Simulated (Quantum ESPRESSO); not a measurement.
Quantum ESPRESSO 7.5 runs on several systems. Levels: (1) DFT, PBE, plane waves, PseudoDojo 0.5 standard norm-conserving PBE (local tails restored to the Coulomb form); (2) DFT, PBE, plane waves, SSSP 1.1.2 efficiency PBE. Common settings: task = scf, tprnfor = true, tstress = false, diagonalization = david (default), mixing_mode = plain (default), mixing_beta = 0.7 (default), mixing_ndim = 8 (default).

One run each, counts alone.

| no. | system | kind | level | k_points | ecutwfc | ecutrho | occupations | smearing | degauss | conv_thr | cell edges (Å) | k-points computed | bands | electrons | layout | SCF iterations |
|---|---|---|---|---|---|---|---|---|---|---|---|---|---|---|---|---|
| 1 | diamond-structure Si with 3 B on Si sites, atoms displaced (Si13B3), unrelaxed at the host's lattice constant, 16 atoms | compound, bulk | (1) | 2×2×2 | 76 Ry | 304 Ry | smearing | gaussian | 0.005 Ry | 1.6e-08 Ry | 7.7×7.7×7.7 | 8 | 37 | 61 | 8 ranks | 15 |
| 2 | bcc Mo, atoms displaced (Mo10), 10 atoms | metal, long cell | (2) | 4×4×1 | 45 Ry | 360 Ry | smearing | mv | 0.02 Ry | 1e-08 Ry | 3.1×3.1×15.7 | 10 | 84 | 140 | 8 ranks | 31 |
| 3 | bcc Li, atoms displaced (Li12), 12 atoms | metal, bulk | (1) | 2×3×3 | 74 Ry | 296 Ry | smearing | mv | 0.02 Ry | 1.2e-08 Ry | 9.1×6.1×6.1 | 10 | 22 | 36 | 8 ranks | 9 |
| 4 | W(110) slab of 7 layers, 1x1, atoms displaced (W7), unrelaxed, 7 atoms | metal, slab or sheet | (2) | 5×6×1 | 45 Ry | 360 Ry | smearing | mv | 0.02 Ry | 7e-09 Ry | 3.2×2.7×25.4, vacuum 12 | 28 | 59 | 98 | 8 ranks | 29 |
| 5 | unreconstructed Si(100) slab of 10 layers, 1x1 (Si10), unrelaxed, 10 atoms | group-14 elements, slab or sheet | (2) | 4×4×1 | 45 Ry | 360 Ry | smearing | mv | 0.02 Ry | 1e-08 Ry | 3.8×3.8×21.2, vacuum 9 | 9 | 24 | 40 | 8 ranks | 15 |
| 6 | hBN sheet, 2x2, atoms displaced (B4N4), 8 atoms | compound, slab or sheet | (1) | 3×3×1 | 84 Ry | 336 Ry | fixed | not set | not set | 8e-09 Ry | 5.0×5.0×30.0, vacuum 30 | 5 | 16 | 32 | 8 ranks | 13 |
| 7 | diamond-structure Si with 4 P on Si sites, atoms displaced (P4Si12), unrelaxed at the host's lattice constant, 16 atoms | compound, bulk | (2) | 2×2×2 | 45 Ry | 360 Ry | smearing | gaussian | 0.005 Ry | 1.6e-08 Ry | 7.7×7.7×7.7 | 8 | 41 | 68 | 8 ranks | 12 |

Changes, each made alone in every run:
A. mixing_mode: plain (default) → local-TF; mixing_beta: 0.7 (default) → 0.2
B. mixing_ndim: 8 (default) → 2
C. mixing_mode: plain (default) → TF; mixing_beta: 0.7 (default) → 0.4

**Question.** For which of these systems does each change cut the SCF iterations by over a quarter (and by three or more), and for which does it raise them so?

**Answer.** 
- A helps for 2, 4 and costs for 5, 6; within the bar: 1, 3, 7.
- B helps for no system and costs for 1, 3, 7; within the bar: 5, 6; cut by our time limit: 2, 4.
- C helps for 2 and costs for 5, 6; within the bar: 1, 3, 4, 7.

```
no.  before  A (ratio)              B (ratio)  C (ratio)
---  ------  ---------  ---------------------  ---------
1        15   18 (1.2)               24 (1.6)  14 (0.93)
2        31  16 (0.52)  cut by our time limit  15 (0.48)
3         9   11 (1.2)               14 (1.6)   10 (1.1)
4        29  19 (0.66)  cut by our time limit   29 (1.0)
5        15   25 (1.7)               15 (1.0)   20 (1.3)
6        13   37 (2.8)               15 (1.2)   55 (4.2)
7        12   15 (1.2)               19 (1.6)   13 (1.1)
```

Pairs with a ratio agree in their result (bars such as 1.0 meV/atom in energy, 10 meV/Å in forces (largest component)).
